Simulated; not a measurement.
Cell and atoms of amorphous Ge12Sb12Te30Ni3: The frame is taken from the quench, at a set temperature of 300 K (mean kinetic temperature of the stretch 300 K), run with the CHGNet potential and a short-range wall. The volume is set by the preparation, not predicted. It is a model cell: composition and starting density were chosen by hand, and all elements were melted together. The stretch lasted under a few ps.

```yaml
crystal:
  lattice:
    - [12.12978, 0.00000, 0.00000]
    - [0.00000, 12.12978, 0.00000]
    - [0.00000, 0.00000, 12.12978]
  atoms:
    - { symbol: Ge, position: [0.02413, 0.75987, 0.14134] }
    - { symbol: Ge, position: [0.13498, 0.59125, 0.98445] }
    - { symbol: Ge, position: [0.15840, 0.93990, 0.72156] }
    - { symbol: Ge, position: [0.21996, 0.58111, 0.28801] }
    - { symbol: Ge, position: [0.46826, 0.39838, 0.52271] }
    - { symbol: Ge, position: [0.25033, 0.08712, 0.46901] }
    - { symbol: Ge, position: [0.89215, 0.44127, 0.65924] }
    - { symbol: Ge, position: [0.67210, 0.38718, 0.24346] }
    - { symbol: Ge, position: [0.22839, 0.58785, 0.61569] }
    - { symbol: Ge, position: [0.85757, 0.11285, 0.39477] }
    - { symbol: Ge, position: [0.40629, 0.34311, 0.86421] }
    - { symbol: Ge, position: [0.49193, 0.12024, 0.94940] }
    - { symbol: Sb, position: [0.84406, 0.91724, 0.06527] }
    - { symbol: Sb, position: [0.04368, 0.31112, 0.29835] }
    - { symbol: Sb, position: [0.44223, 0.71803, 0.62755] }
    - { symbol: Sb, position: [0.70806, 0.20084, 0.67161] }
    - { symbol: Sb, position: [0.31802, 0.32037, 0.09558] }
    - { symbol: Sb, position: [0.94115, 0.68638, 0.40463] }
    - { symbol: Sb, position: [0.12438, 0.15768, 0.83521] }
    - { symbol: Sb, position: [0.70136, 0.90444, 0.33333] }
    - { symbol: Sb, position: [0.40288, 0.82450, 0.37729] }
    - { symbol: Sb, position: [0.68683, 0.74584, 0.59544] }
    - { symbol: Sb, position: [0.04170, 0.92536, 0.34649] }
    - { symbol: Sb, position: [0.69584, 0.52324, 0.94260] }
    - { symbol: Te, position: [0.37018, 0.20007, 0.62215] }
    - { symbol: Te, position: [0.90908, 0.62150, 0.99284] }
    - { symbol: Te, position: [0.17699, 0.82299, 0.51703] }
    - { symbol: Te, position: [0.08004, 0.44522, 0.51799] }
    - { symbol: Te, position: [0.46776, 0.49215, 0.02717] }
    - { symbol: Te, position: [0.21818, 0.38768, 0.77537] }
    - { symbol: Te, position: [0.83954, 0.13442, 0.17475] }
    - { symbol: Te, position: [0.47356, 0.58789, 0.41361] }
    - { symbol: Te, position: [0.32681, 0.71572, 0.15801] }
    - { symbol: Te, position: [0.37846, 0.97656, 0.85696] }
    - { symbol: Te, position: [0.17392, 0.90129, 0.05603] }
    - { symbol: Te, position: [0.20648, 0.70819, 0.80842] }
    - { symbol: Te, position: [0.29399, 0.37596, 0.32154] }
    - { symbol: Te, position: [0.85586, 0.49145, 0.28112] }
    - { symbol: Te, position: [0.88121, 0.64383, 0.69366] }
    - { symbol: Te, position: [0.07287, 0.15078, 0.60112] }
    - { symbol: Te, position: [0.98890, 0.96956, 0.87209] }
    - { symbol: Te, position: [0.39924, 0.04144, 0.30510] }
    - { symbol: Te, position: [0.69041, 0.73464, 0.17783] }
    - { symbol: Te, position: [0.58607, 0.42183, 0.73067] }
    - { symbol: Te, position: [0.66410, 0.27001, 0.05619] }
    - { symbol: Te, position: [0.82799, 0.94344, 0.55554] }
    - { symbol: Te, position: [0.53140, 0.94689, 0.54803] }
    - { symbol: Te, position: [0.67074, 0.03927, 0.80792] }
    - { symbol: Te, position: [0.12399, 0.09640, 0.18479] }
    - { symbol: Te, position: [0.67642, 0.27933, 0.43185] }
    - { symbol: Te, position: [0.59423, 0.70455, 0.83894] }
    - { symbol: Te, position: [0.90098, 0.28838, 0.84397] }
    - { symbol: Te, position: [0.57150, 0.96728, 0.10481] }
    - { symbol: Te, position: [0.09297, 0.38206, 0.06128] }
    - { symbol: Ni, position: [0.88098, 0.83641, 0.24590] }
    - { symbol: Ni, position: [0.13210, 0.63247, 0.44640] }
    - { symbol: Ni, position: [0.05054, 0.13330, 0.38047] }
```

Calculation: PBE-D3(BJ), scalar-relativistic without spin-orbit coupling, PAW (unnamed code default set, large-core Te) (plane waves to 420 eV). Sampling: one k-point at (1/4, 1/4, 1/4); Fermi-Dirac width 0.01 eV; collinear spin, started from moments on atoms; no Hubbard U, moments started parallel, and no other order was tried (the moments died out). One k-point is coarse where levels lie close to the Fermi energy, as here: forces can move by some tenths of an eV/Å on a denser mesh.

Problem. What static pressure (without the ions' kinetic part) does the frame have on this sampling and cutoff?

Solution. -0.07 GPa

Problem. Give the DFT forces beside those of the CHGNet potential, and the mean absolute difference of the components.

Solution. 
```json
[
 {"atom": "Ge1", "Fx": "-0.06", "Fy": "-0.61", "Fz": "0.20", "Fx CHGNet": "-0.09", "Fy CHGNet": "-0.07", "Fz CHGNet": "0.08"},
 {"atom": "Ge2", "Fx": "0.09", "Fy": "0.43", "Fz": "0.16", "Fx CHGNet": "0.09", "Fy CHGNet": "-0.10", "Fz CHGNet": "0.13"},
 {"atom": "Ge3", "Fx": "0.35", "Fy": "-0.12", "Fz": "0.22", "Fx CHGNet": "0.32", "Fy CHGNet": "0.04", "Fz CHGNet": "0.25"},
 {"atom": "Ge4", "Fx": "-0.53", "Fy": "0.49", "Fz": "0.38", "Fx CHGNet": "-0.19", "Fy CHGNet": "0.24", "Fz CHGNet": "-0.06"},
 {"atom": "Ge5", "Fx": "0.30", "Fy": "-0.93", "Fz": "0.21", "Fx CHGNet": "-0.06", "Fy CHGNet": "-0.41", "Fz CHGNet": "0.29"},
 {"atom": "Ge6", "Fx": "-0.26", "Fy": "0.23", "Fz": "0.52", "Fx CHGNet": "-0.03", "Fy CHGNet": "0.41", "Fz CHGNet": "0.09"},
 {"atom": "Ge7", "Fx": "-0.36", "Fy": "-1.41", "Fz": "-0.53", "Fx CHGNet": "0.08", "Fy CHGNet": "-0.75", "Fz CHGNet": "0.05"},
 {"atom": "Ge8", "Fx": "-1.30", "Fy": "0.54", "Fz": "-0.05", "Fx CHGNet": "-0.17", "Fy CHGNet": "0.05", "Fz CHGNet": "-0.13"},
 {"atom": "Ge9", "Fx": "0.88", "Fy": "0.21", "Fz": "0.43", "Fx CHGNet": "0.09", "Fy CHGNet": "0.00", "Fz CHGNet": "-0.05"},
 {"atom": "Ge10", "Fx": "-0.30", "Fy": "0.15", "Fz": "0.56", "Fx CHGNet": "-0.02", "Fy CHGNet": "0.17", "Fz CHGNet": "0.26"},
 {"atom": "Ge11", "Fx": "1.12", "Fy": "-0.31", "Fz": "0.01", "Fx CHGNet": "0.28", "Fy CHGNet": "-0.06", "Fz CHGNet": "-0.06"},
 {"atom": "Ge12", "Fx": "0.75", "Fy": "0.94", "Fz": "0.30", "Fx CHGNet": "0.58", "Fy CHGNet": "0.16", "Fz CHGNet": "0.32"},
 {"atom": "Sb13", "Fx": "-0.77", "Fy": "0.10", "Fz": "-0.29", "Fx CHGNet": "-0.37", "Fy CHGNet": "0.13", "Fz CHGNet": "-0.26"},
 {"atom": "Sb14", "Fx": "-0.38", "Fy": "1.48", "Fz": "0.15", "Fx CHGNet": "-0.14", "Fy CHGNet": "0.69", "Fz CHGNet": "-0.27"},
 {"atom": "Sb15", "Fx": "-0.73", "Fy": "-0.30", "Fz": "0.13", "Fx CHGNet": "0.18", "Fy CHGNet": "0.00", "Fz CHGNet": "0.16"},
 {"atom": "Sb16", "Fx": "0.85", "Fy": "1.37", "Fz": "-0.13", "Fx CHGNet": "0.33", "Fy CHGNet": "1.18", "Fz CHGNet": "-0.49"},
 {"atom": "Sb17", "Fx": "-0.06", "Fy": "-0.72", "Fz": "0.30", "Fx CHGNet": "0.04", "Fy CHGNet": "-0.18", "Fz CHGNet": "-0.29"},
 {"atom": "Sb18", "Fx": "-0.82", "Fy": "-0.23", "Fz": "-0.01", "Fx CHGNet": "-0.42", "Fy CHGNet": "0.18", "Fz CHGNet": "-0.36"},
 {"atom": "Sb19", "Fx": "-0.04", "Fy": "0.88", "Fz": "0.69", "Fx CHGNet": "0.12", "Fy CHGNet": "0.48", "Fz CHGNet": "0.24"},
 {"atom": "Sb20", "Fx": "-0.11", "Fy": "0.50", "Fz": "0.41", "Fx CHGNet": "0.12", "Fy CHGNet": "0.08", "Fz CHGNet": "0.00"},
 {"atom": "Sb21", "Fx": "-0.13", "Fy": "-0.01", "Fz": "0.12", "Fx CHGNet": "-0.01", "Fy CHGNet": "-0.22", "Fz CHGNet": "-0.05"},
 {"atom": "Sb22", "Fx": "0.23", "Fy": "0.18", "Fz": "0.29", "Fx CHGNet": "-0.32", "Fy CHGNet": "0.15", "Fz CHGNet": "-0.02"},
 {"atom": "Sb23", "Fx": "-0.72", "Fy": "0.65", "Fz": "-0.27", "Fx CHGNet": "-0.02", "Fy CHGNet": "0.04", "Fz CHGNet": "-0.14"},
 {"atom": "Sb24", "Fx": "0.20", "Fy": "-0.30", "Fz": "-0.46", "Fx CHGNet": "-0.19", "Fy CHGNet": "-0.27", "Fz CHGNet": "-0.19"},
 {"atom": "Te25", "Fx": "0.12", "Fy": "-0.05", "Fz": "-0.16", "Fx CHGNet": "-0.04", "Fy CHGNet": "0.10", "Fz CHGNet": "-0.27"},
 {"atom": "Te26", "Fx": "0.42", "Fy": "0.28", "Fz": "-0.28", "Fx CHGNet": "0.34", "Fy CHGNet": "0.19", "Fz CHGNet": "-0.09"},
 {"atom": "Te27", "Fx": "0.59", "Fy": "-0.61", "Fz": "-0.42", "Fx CHGNet": "-0.02", "Fy CHGNet": "-0.09", "Fz CHGNet": "-0.09"},
 {"atom": "Te28", "Fx": "-0.27", "Fy": "-0.53", "Fz": "0.10", "Fx CHGNet": "-0.28", "Fy CHGNet": "-0.23", "Fz CHGNet": "0.09"},
 {"atom": "Te29", "Fx": "-0.40", "Fy": "0.08", "Fz": "0.31", "Fx CHGNet": "-0.19", "Fy CHGNet": "0.16", "Fz CHGNet": "0.13"},
 {"atom": "Te30", "Fx": "-0.35", "Fy": "0.75", "Fz": "-0.23", "Fx CHGNet": "-0.14", "Fy CHGNet": "0.13", "Fz CHGNet": "-0.15"},
 {"atom": "Te31", "Fx": "0.15", "Fy": "0.73", "Fz": "-1.24", "Fx CHGNet": "-0.19", "Fy CHGNet": "0.16", "Fz CHGNet": "-0.50"},
 {"atom": "Te32", "Fx": "0.29", "Fy": "0.45", "Fz": "-0.12", "Fx CHGNet": "0.26", "Fy CHGNet": "0.21", "Fz CHGNet": "0.07"},
 {"atom": "Te33", "Fx": "0.20", "Fy": "0.30", "Fz": "-0.71", "Fx CHGNet": "-0.03", "Fy CHGNet": "0.07", "Fz CHGNet": "-0.04"},
 {"atom": "Te34", "Fx": "-1.61", "Fy": "-1.03", "Fz": "-0.95", "Fx CHGNet": "-0.67", "Fy CHGNet": "-0.33", "Fz CHGNet": "-0.43"},
 {"atom": "Te35", "Fx": "0.47", "Fy": "-0.50", "Fz": "-0.46", "Fx CHGNet": "0.12", "Fy CHGNet": "-0.25", "Fz CHGNet": "0.05"},
 {"atom": "Te36", "Fx": "0.06", "Fy": "0.32", "Fz": "-0.45", "Fx CHGNet": "-0.02", "Fy CHGNet": "0.11", "Fz CHGNet": "-0.10"},
 {"atom": "Te37", "Fx": "0.22", "Fy": "-0.74", "Fz": "0.05", "Fx CHGNet": "0.34", "Fy CHGNet": "-0.30", "Fz CHGNet": "0.18"},
 {"atom": "Te38", "Fx": "0.94", "Fy": "0.41", "Fz": "-0.27", "Fx CHGNet": "0.25", "Fy CHGNet": "0.09", "Fz CHGNet": "0.15"},
 {"atom": "Te39", "Fx": "0.70", "Fy": "1.12", "Fz": "0.45", "Fx CHGNet": "0.33", "Fy CHGNet": "0.55", "Fz CHGNet": "0.11"},
 {"atom": "Te40", "Fx": "-0.74", "Fy": "-0.27", "Fz": "-0.61", "Fx CHGNet": "-0.19", "Fy CHGNet": "-0.17", "Fz CHGNet": "-0.49"},
 {"atom": "Te41", "Fx": "-0.19", "Fy": "-0.40", "Fz": "-0.10", "Fx CHGNet": "-0.32", "Fy CHGNet": "-0.25", "Fz CHGNet": "0.03"},
 {"atom": "Te42", "Fx": "0.25", "Fy": "0.71", "Fz": "-1.09", "Fx CHGNet": "-0.01", "Fy CHGNet": "0.42", "Fz CHGNet": "-0.15"},
 {"atom": "Te43", "Fx": "0.51", "Fy": "-0.68", "Fz": "0.09", "Fx CHGNet": "0.10", "Fy CHGNet": "0.18", "Fz CHGNet": "0.02"},
 {"atom": "Te44", "Fx": "0.21", "Fy": "-0.43", "Fz": "-0.09", "Fx CHGNet": "-0.02", "Fy CHGNet": "-0.13", "Fz CHGNet": "-0.11"},
 {"atom": "Te45", "Fx": "0.56", "Fy": "-0.23", "Fz": "0.38", "Fx CHGNet": "-0.04", "Fy CHGNet": "0.06", "Fz CHGNet": "0.00"},
 {"atom": "Te46", "Fx": "0.38", "Fy": "-0.06", "Fz": "0.24", "Fx CHGNet": "-0.01", "Fy CHGNet": "-0.11", "Fz CHGNet": "-0.04"},
 {"atom": "Te47", "Fx": "-0.27", "Fy": "-0.26", "Fz": "0.30", "Fx CHGNet": "-0.03", "Fy CHGNet": "-0.39", "Fz CHGNet": "-0.01"},
 {"atom": "Te48", "Fx": "-0.56", "Fy": "-1.25", "Fz": "1.17", "Fx CHGNet": "-0.32", "Fy CHGNet": "-0.80", "Fz CHGNet": "0.92"},
 {"atom": "Te49", "Fx": "0.35", "Fy": "0.15", "Fz": "-0.50", "Fx CHGNet": "0.06", "Fy CHGNet": "0.21", "Fz CHGNet": "0.09"},
 {"atom": "Te50", "Fx": "-0.02", "Fy": "-0.33", "Fz": "-0.03", "Fx CHGNet": "-0.15", "Fy CHGNet": "-0.23", "Fz CHGNet": "0.20"},
 {"atom": "Te51", "Fx": "-0.18", "Fy": "0.58", "Fz": "-0.39", "Fx CHGNet": "-0.13", "Fy CHGNet": "0.17", "Fz CHGNet": "-0.32"},
 {"atom": "Te52", "Fx": "0.23", "Fy": "0.10", "Fz": "-0.46", "Fx CHGNet": "0.00", "Fy CHGNet": "0.03", "Fz CHGNet": "-0.48"},
 {"atom": "Te53", "Fx": "-0.24", "Fy": "0.01", "Fz": "0.44", "Fx CHGNet": "0.07", "Fy CHGNet": "-0.03", "Fz CHGNet": "0.08"},
 {"atom": "Te54", "Fx": "-0.06", "Fy": "-0.34", "Fz": "-0.09", "Fx CHGNet": "-0.08", "Fy CHGNet": "-0.06", "Fz CHGNet": "0.12"},
 {"atom": "Ni55", "Fx": "-0.07", "Fy": "-0.74", "Fz": "0.58", "Fx CHGNet": "-0.01", "Fy CHGNet": "-0.61", "Fz CHGNet": "0.59"},
 {"atom": "Ni56", "Fx": "-0.18", "Fy": "0.19", "Fz": "0.51", "Fx CHGNet": "0.44", "Fy CHGNet": "-0.03", "Fz CHGNet": "0.24"},
 {"atom": "Ni57", "Fx": "0.28", "Fy": "-0.97", "Fz": "0.65", "Fx CHGNet": "0.38", "Fy CHGNet": "-0.79", "Fz CHGNet": "0.67"}
]
```
(forces in eV/Å)
Mean absolute difference 0.303 eV/Å against an r.m.s. DFT component of 0.54 eV/Å.
